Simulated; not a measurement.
Crystal: layered BN (P6_3/mmc, 4 atoms a cell, 9.7 Å³ an atom) in a hypothetical stacking with N directly over N, not the B-over-N stacking of ordinary hexagonal BN; both levels run on this one cell.

Complex bands along the normal of (001) by the program (plane waves, PAW, no spin-orbit coupling). r2SCAN gives a gap of 4.09 eV and a slowest mid-gap decay of 0.410 1/Å.

Problem. What does PBE give on the same cell, and what does that do to the current through 2 nm?

Solution. Gap 3.64 eV, κ = 0.414 1/Å. The mid-gap transmission through 2 nm changes by exp(2 × 20 × (0.410 − 0.414)) = a factor of 0.85 against r2SCAN.

The program is a first-principles code.
